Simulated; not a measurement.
We consider cubic perovskite RbZnF3, described by PBEsol (PAW).

Numerical settings: plane-wave cutoff 520 eV, 8×8×8 k mesh, Fermi–Dirac smearing 0.01 eV, scalar-relativistic PAW data made under PBE.

Pressure at four volumes; x = ln(V/13.841 Å³). One pressure is withheld.

```
V (Å³/atom)        x  P (GPa)
-----------  -------  -------
13.010       -0.0619     5.66
13.841        0.0000     0.00
14.394        0.0392    -2.82
14.671        0.0582        ?
```

Problem. Pass a parabola P(x) through the three rows shown, estimate the bulk modulus and its pressure derivative near zero pressure, and predict the withheld pressure.

Solution. Slopes between the rows: (0.00 − (5.66))/(0.0000 − (-0.0619)) = -91.44 and (-2.82 − (0.00))/(0.0392 − (0.0000)) = -71.94 GPa. Their difference over the span 0.1011 is c = 19.50/0.1011 = 192.9 GPa, so P(x) = 5.66 + (-91.44)(x − (-0.0619)) + 192.9 (x − (-0.0619))(x − (0.0000)). At the middle row B = −dP/dx = −[-91.44 + 192.9 × 0.0619] = 79.5 GPa, and B′ = dB/dP = 2c/B = 4.9. At x = 0.0582 the parabola gives -3.97 GPa; the run gives -3.99 GPa. The Birch–Murnaghan fit to the energies at all volumes has B0 = 78.8 GPa and B′ = 4.8.
